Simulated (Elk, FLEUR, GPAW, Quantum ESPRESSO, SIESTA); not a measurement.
# One structure in several programs: NiAl (P1, 2 atoms in the cell)

Self-consistent single point, at a second geometry (atoms moved at random). First geometry:

```yaml
crystal:
  lattice:
    - [2.89000, 0.00000, 0.00000]
    - [0.00000, 2.89000, 0.00000]
    - [0.00000, 0.00000, 2.89000]
  atoms:
    - { symbol: Al, position: [0.50000, 0.50000, 0.50000] }
    - { symbol: Ni, position: [0.00000, 0.00000, 0.00000] }
```

Second geometry:
```xyz
2
Lattice="2.8900 0.0000 0.0000 0.0000 2.8900 0.0000 0.0000 0.0000 2.8900" Properties=species:S:1:pos:R:3 pbc="T T T"
Al     1.4492     1.4549     1.4916
Ni    -0.0042    -0.0099    -0.0466
```

Shared settings, as Quantum ESPRESSO writes them: occupations = smearing; smearing = fd; degauss = 0.0073499 Ry; K_POINTS = automatic 9 9 9 0 0 0. Potentials and cutoffs stand in the table.

```
code                                                                                                                                model  ΔF from the first geometry (meV/atom)  pressure (GPa)  largest force (eV/Å)           cutoff
----------------  -----------------------------------------------------------------------------------------------------------------------  -------------------------------------  --------------  --------------------  ---------------
FLEUR                                                                        PBE, all-electron FLAPW (FLEUR), scalar-relativistic valence                                   13.4               –                 0.573  Kmax 4.6 1/bohr
SIESTA            GGA PBE, numerical atomic orbitals TZP, PseudoDojo PBE standard norm-conserving potentials (rewritten from UPF to PSML)                                   13.7           -0.74                 0.573      grid 350 Ry
Quantum ESPRESSO                                                                        PBE, SSSP 1.1.2 efficiency (PBE) pseudopotentials                                   13.3            1.29                 0.556            50 Ry
Elk                                        PBE, all-electron FP-LAPW, Elk's shipped species files, APW+lo basis with extra local orbitals                                   13.3               –                     –       rgkmax 7.5
GPAW                                                                                         PBE, GPAW PAW datasets PBE (gpaw-data 1.0.1)                                   13.6            1.96                 0.568           800 eV
```

Size of the force on each atom (eV/Å): Sizes of forces hide their directions.

```csv
code,Al1,Ni2
FLEUR,0.573,0.561
SIESTA,0.573,0.569
Quantum ESPRESSO,0.556,0.556
GPAW,0.568,0.568
```

A dash marks a value that a program does not give, or that is left out as unsure.

On FLEUR's run: spin polarisation is off.

The spread over the programs that give each value: ΔF from the first geometry within 0.4 meV/atom; pressure within 2.70 GPa; largest force within 0.017 eV/Å.

SIESTA uses small atom-centred bases, whose incompleteness enters pressures, forces and empty levels differently from a plane-wave cutoff. FLEUR and Elk treat all electrons, but the usual bases taken here (sphere radii, linearisation, local orbitals, empty states) were not tested for convergence, so the values are no reference for the others. In the pressure, SIESTA (by 2.37) lies more than 1 GPa from the median of the plane-wave programs.

The starting cell has typed, rounded lattice constants, without a prior relaxation at this level. For this run, on top of that: atoms moved at random.

Left out of this page: CP2K (unsound by tests on forces, stress, charge or solver warnings).
